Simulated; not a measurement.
Adsorption energy and surface dipole of H on the 1x1 (111) surface of fcc Au (the real clean face reconstructs), one in a 3x3 cell, started at the site 'hollow Au-Au-Au over Au at depth 2.4 Å', worked from the runs' numbers; total energies count from the potentials' own zero.

The numbers are results of PBE (plane waves to 420 eV, PAW), not measurements.

Slab: 37 atoms, 7.2 Å thick at the start under the adsorbate (thin: gaps and levels are the slab's own); k 4x4x1, smearing 0.1 eV, dipole-corrected; 18 atoms held, the rest relaxed; start symmetry kept, larger cells not searched; no spin, no spin-orbit, no U, no dispersion correction. At the end it is bonded to 3 Au. In PBE it is, or lies within 0.03 eV of, the lowest of the starts that converged.

```json
[
 {"quantity": "slab with the adsorbate", "value": "-473385.189 eV"},
 {"quantity": "clean slab, same cell and mesh", "value": "-473369.540 eV"},
 {"quantity": "reference, ½ H2(g)", "value": "-15.872 eV"},
 {"quantity": "area of the cell", "value": "67.35 Å²"},
 {"quantity": "change of the step from the bottom to the top vacuum level", "value": "-0.020 eV"}
]
```

### Question
What is the adsorption energy against this reference?

### Answer
E(slab + adsorbate) − E(slab) − E(reference) = 0.22 eV, so in this state the adsorbate is less stable than in the reference, at a coverage of 1.48 a nm².
